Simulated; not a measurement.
Mo vacancy + P vacancy in MoP (P-6m2). Calculation: PBE, PAW (plane waves to 420 eV).

Input file:

Input:
```yaml
crystal:
  lattice:
    - [9.72167358, 0.0, 0.0]
    - [0.0, 11.22562172, 0.0]
    - [0.0, 0.0, 9.58711581]
  atoms:
    - { symbol: Mo, position: [0.1669241412, 0.2520077336, -0.0031117795] }
    - { symbol: P, position: [0.1635360056, 0.4128505835, 0.1663708891] }
    - { symbol: Mo, position: [0.0, -0.0015983702, 0.3369368282] }
    - { symbol: Mo, position: [0.1659310606, 0.2503091883, 0.3347872668] }
    - { symbol: P, position: [0.0, 0.167281845, 0.4921623251] }
    - { symbol: P, position: [0.1667893486, 0.4143373175, 0.5002443262] }
    - { symbol: Mo, position: [0.0, 0.0027241348, 0.6704561138] }
    - { symbol: Mo, position: [0.161413612, 0.2477649335, 0.6670801715] }
    - { symbol: P, position: [0.0, 0.1580420461, 0.8457167449] }
    - { symbol: P, position: [0.1665077931, 0.4147955411, 0.8333552831] }
    - { symbol: Mo, position: [0.0, 0.4997345263, -0.0002467446] }
    - { symbol: Mo, position: [0.1678143686, 0.7511833085, -0.00001952] }
    - { symbol: P, position: [0.0, 0.6684390415, 0.1646203963] }
    - { symbol: P, position: [0.1573593656, 0.9235267316, 0.1637564076] }
    - { symbol: Mo, position: [0.0, 0.4996755985, 0.333259724] }
    - { symbol: Mo, position: [0.1672594468, 0.7512397598, 0.3321301608] }
    - { symbol: P, position: [0.0, 0.6664467804, 0.4991782897] }
    - { symbol: P, position: [0.1659649391, 0.9154596181, 0.5002720247] }
    - { symbol: Mo, position: [0.0, 0.5005464269, 0.6665226323] }
    - { symbol: Mo, position: [0.1672778171, 0.7500431396, 0.6670587794] }
    - { symbol: P, position: [0.0, 0.6678484879, 0.8353754494] }
    - { symbol: P, position: [0.1616998329, 0.9194597104, 0.834207246] }
    - { symbol: Mo, position: [0.3345087386, -0.0001404991, -0.0000318154] }
    - { symbol: Mo, position: [0.5, 0.2493562216, 0.0005066576] }
    - { symbol: P, position: [0.3273867294, 0.1672610084, 0.1653862174] }
    - { symbol: P, position: [0.5, 0.4160129057, 0.1667744417] }
    - { symbol: Mo, position: [0.3304674617, 0.0000977677, 0.333019524] }
    - { symbol: Mo, position: [0.5, 0.2490430951, 0.3319695549] }
    - { symbol: P, position: [0.3313031289, 0.1682831037, 0.4993996837] }
    - { symbol: P, position: [0.5, 0.4159471698, 0.4997366055] }
    - { symbol: Mo, position: [0.332091293, 0.0001579698, 0.6669335668] }
    - { symbol: Mo, position: [0.5, 0.2494350487, 0.6666823902] }
    - { symbol: P, position: [0.3308837694, 0.1672817522, 0.8345657426] }
    - { symbol: P, position: [0.5, 0.4157964906, 0.8334477247] }
    - { symbol: Mo, position: [0.3321865405, 0.4991657427, 0.0002003555] }
    - { symbol: Mo, position: [0.5, 0.7506021105, 0.0000698888] }
    - { symbol: P, position: [0.3336249366, 0.6667433564, 0.1669622707] }
    - { symbol: P, position: [0.5, 0.916692696, 0.1683972661] }
    - { symbol: Mo, position: [0.3323070964, 0.4991739889, 0.3331183797] }
    - { symbol: Mo, position: [0.5, 0.7499479256, 0.3337625859] }
    - { symbol: P, position: [0.3324149911, 0.6660874615, 0.4992011094] }
    - { symbol: P, position: [0.5, 0.918602124, 0.4996850204] }
    - { symbol: Mo, position: [0.3330738074, 0.4997191034, 0.6667656741] }
    - { symbol: Mo, position: [0.5, 0.749671082, 0.6655671727] }
    - { symbol: P, position: [0.3341865694, 0.6666440965, 0.8338399071] }
    - { symbol: P, position: [0.5, 0.9161805277, 0.8317685235] }
    - { symbol: Mo, position: [0.6654912614, -0.0001404991, -0.0000318154] }
    - { symbol: Mo, position: [0.8330758588, 0.2520077336, -0.0031117795] }
    - { symbol: P, position: [0.6726132706, 0.1672610084, 0.1653862174] }
    - { symbol: P, position: [0.8364639944, 0.4128505835, 0.1663708891] }
    - { symbol: Mo, position: [0.6695325383, 0.0000977677, 0.333019524] }
    - { symbol: Mo, position: [0.8340689394, 0.2503091883, 0.3347872668] }
    - { symbol: P, position: [0.6686968711, 0.1682831037, 0.4993996837] }
    - { symbol: P, position: [0.8332106514, 0.4143373175, 0.5002443262] }
    - { symbol: Mo, position: [0.667908707, 0.0001579698, 0.6669335668] }
    - { symbol: Mo, position: [0.838586388, 0.2477649335, 0.6670801715] }
    - { symbol: P, position: [0.6691162306, 0.1672817522, 0.8345657426] }
    - { symbol: P, position: [0.8334922069, 0.4147955411, 0.8333552831] }
    - { symbol: Mo, position: [0.6678134595, 0.4991657427, 0.0002003555] }
    - { symbol: Mo, position: [0.8321856314, 0.7511833085, -0.00001952] }
    - { symbol: P, position: [0.6663750634, 0.6667433564, 0.1669622707] }
    - { symbol: P, position: [0.8426406344, 0.9235267316, 0.1637564076] }
    - { symbol: Mo, position: [0.6676929036, 0.4991739889, 0.3331183797] }
    - { symbol: Mo, position: [0.8327405532, 0.7512397598, 0.3321301608] }
    - { symbol: P, position: [0.6675850089, 0.6660874615, 0.4992011094] }
    - { symbol: P, position: [0.8340350609, 0.9154596181, 0.5002720247] }
    - { symbol: Mo, position: [0.6669261926, 0.4997191034, 0.6667656741] }
    - { symbol: Mo, position: [0.8327221829, 0.7500431396, 0.6670587794] }
    - { symbol: P, position: [0.6658134306, 0.6666440965, 0.8338399071] }
    - { symbol: P, position: [0.8383001671, 0.9194597104, 0.834207246] }
  host:
    repeats: [3, 2, 3]
    atoms:
      - { symbol: Mo, position: [0.0, 0.0, 0.0] }
      - { symbol: Mo, position: [0.5, 0.5, 0.0] }
      - { symbol: P, position: [0.0, 0.3333333, 0.5] }
      - { symbol: P, position: [0.5, 0.8333333, 0.5] }
basis:
  ecutwfc: 420
  ecutrho_ratio: 4
  xc_grid: 2
kpoints:
  mp_grid: { grid: [4, 3, 4], shift: [0.5, 0.0, 0.5] }
hamiltonian:
  xc: pbe
  dispersion: none
  pseudopotentials: { kind: paw }
scf:
  n_extra_bands: 76
  occupations: { method: fermi_dirac, width: 0.05 }
checkpoint:
  read: qp0m0.run
  write: qp0m0.mesh.run
  write_every: 1000
  write_wavefunctions: false
output:
  forces: true
  eigenvalues: true
  eigenstates:
    kpoints:
      - [0.0, 0.0, 0.0]
    e_range: [-1.0, 1.0]
    localisation: true
```

Log, shortened and rounded:

```
WARN dft: RAYON_NUM_THREADS=8 ignored (pool sized by the plan → 8); use --threads N
Pseudopotentials: kind: paw
Pseudopotential: Mo, paw, valence charge 14
Pseudopotential: P, paw, valence charge 5
Functional definition: PBE
Crystal: 70 atoms, lattice volume = 1046.259 Å³
Basis set: ecut = 420 eV, 20437 PW (Γ), exchange–correlation on 144×160×144 points (8 copies of the dense FFT grid, shifted against one another)
Bands: 409, of which v1, the nominal top of the filled ones, is band 333 counted from 1 (332 counted from 0)
Symmetry: 2 space group operations
Space group: Pm (ITA 6), of the structure as read, at distance tolerance 1.0e-4 Å
k-points: 12 of 48 (time reversal used)
Initial density: read from a saved state, or passed on in memory by an earlier SCF of this step, an earlier step, the calling program or the single point that …
Stability of the state it starts from, as read at its close in the unpolarized treatment …
Initial wavefunctions: pseudopotential atomic-orbital guess
Eigensolver: davidson
Functional: x = pbe(κ = 0.804, μ = 0.219515), c = pbe(β = 0.066725)
iter 1 solved again at ethr=8.23e-8 eV; its pass at ethr=3.10e-3 eV (dr2=5.47e-4 eV) is discarded
SCF iter   1: F=—  HF=-199953.983631 eV  |F-HF|=—  |Δ(HF+E_count)|=         —  Δρ=9.19e-7  dr2=2.59e-8  ethr=8.23e-8  ⟨swp⟩=4.0  Hψ=34955  notcnv=0
all-band conjugate gradients solve this SCF's bands
preconditioner: auto → Kerker (q_TF=auto, 2.530 Å⁻¹)
SCF iter   2: F=—  HF=-199953.983540 eV  |F-HF|=—  |Δ(HF+E_count)|=   9.10e-5  Δρ=4.86e-7  dr2=4.08e-9  ethr=3.89e-12  ⟨swp⟩=9.3  Hψ=23882  notcnv=0
SCF iter   3: F=-199953.983540 eV  HF=-199953.983540 eV  |F-HF|=3.49e-10  |Δ(HF+E_count)|=  1.75e-10  Δρ=3.11e-7  dr2=2.14e-9  ethr=1.00e-12  ⟨swp⟩=1.0  Hψ=9992  notcnv=0
SCF 1 converged in 3 iterations: F = -199953.983540 eV  dr2 = 2.14e-9
NSCF: frozen V_eff on 1 k-points
SCF converged after 3 iterations
Free energy (F): -199953.983540 eV
Harris-Foulkes:  -199953.983540 eV  (|F-HF|=3.49e-10)
Internal energy: -199953.720548 eV  (E = F + TS)
E sigma→0 (E₀):  -199953.852044 eV
Entropy (-TS):   -0.262992 eV (-3.757 meV/atom)
Fermi energy:    16.314623 eV
--- Per-component energies (eV) ---
  E_band       = -2721.913189
  E_kinetic    = 18048.800091
  E_local      = -38450.908003  (includes V_loc(G=0)·N_el)
  E_nonlocal   = 6166.801157
  E_hartree    = 13524.876514
  E_xc         = -8639.624378
  E_vxc        = -10231.715055  (∫ρ·V_xc dr)
  E_paw        = -131975.339434  (= ΣΔE_a)
  E_vpaw       = -5304.646859  (= ΣTr[D̂ρ^β])
  E_aug_tail   = 0.001832  (compensation charges beyond the density's cutoff)
  E_ewald      = -58628.328325
  E_smearing   = -0.262992  (= −TS)
  E_closure    = 0.000000  (closes the sum)
  Σ components = -199953.983540   (vs F -199953.983540, Δ=0.00e0)
  [band-id]    e_kinetic+e_local+e_nonlocal+2·e_hartree+e_vxc+e_vpaw+e_augmentation_tail = -2721.913811   (vs E_band -2721.913189, Δ=-6.22e-4)
--- Band table (eV; the first three rows and the last of 12) ---
  k-point 0: bands = [bands 322 to 343 of 409] ["15.8416", "15.8686", "15.9160", "15.9446", "15.9802", "16.0099", "16.0671", "16.1189", "16.1428", "16.1891", "16.2175", "16.2565", "16.3693", "16.4751", "16.5378", "16.5924", "16.6393", "16.6916", "16.7167", "16.8112", "16.8546", "16.8920"]
  k-point 1: bands = [bands 322 to 343 of 409] ["15.8002", "15.8634", "15.8704", "15.9177", "15.9432", "16.0129", "16.0517", "16.0724", "16.1092", "16.1768", "16.2434", "16.3062", "16.3893", "16.4281", "16.5134", "16.6038", "16.6289", "16.7121", "16.7912", "16.9315", "16.9548", "16.9811"]
  k-point 2: bands = [bands 322 to 343 of 409] ["15.7221", "15.8083", "15.9332", "15.9726", "16.0018", "16.0823", "16.1180", "16.1577", "16.1739", "16.2108", "16.2699", "16.2880", "16.3538", "16.4341", "16.5122", "16.5414", "16.6194", "16.6540", "16.7193", "16.8166", "16.8836", "16.9388"]
  k-point 11: bands = [bands 322 to 343 of 409] ["15.5644", "15.6475", "15.7196", "15.7912", "15.8294", "15.8768", "15.9061", "15.9884", "16.0725", "16.1230", "16.1822", "16.2488", "16.3077", "16.3716", "16.4417", "16.5978", "16.7222", "16.8264", "17.0368", "17.1116", "17.2174", "17.2921"]
```
